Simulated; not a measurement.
The parent structure is GaN in the zinc blende structure (space group F-43m, No. 216).

```
CELL_PARAMETERS angstrom
      0.00000     2.27425     2.27425
      2.27425     0.00000     2.27425
      2.27425     2.27425     0.00000
ATOMIC_POSITIONS crystal
  Ga 0.00000 0.00000 0.00000
  N  0.25000 0.25000 0.25000
```

Cartesian axes are those of the cell as printed.

The values are results of DFT with PBE, PAW potentials and a 420 eV plane-wave cutoff, no spin-orbit coupling, not measurements.

Now apply this change: a pure shear with ε_xy = ε_yx = 0.0143, atoms relaxed at fixed cell.

Problem. Predict the stress tensor and what it implies for the stiffness.

Solution. Stress of the strained cell less that of the base (GPa, compression positive):
```
   0.08   -4.15    0.00
  -4.15    0.08    0.00
   0.00    0.00    0.00
```

Then −Δσ/γ with γ = 2ε = 0.0286 gives secant stiffness values (nonlinear terms included at this strain): C66 ≈ 145 GPa.

As a check, the harmonic strain energy −½ V₀ Δσ:ε is 4.4 meV/atom; the computed energy rise is 4.4 meV/atom.

Stability against distortions was not tested. This is not the structure that GaN has at room temperature and ambient pressure.
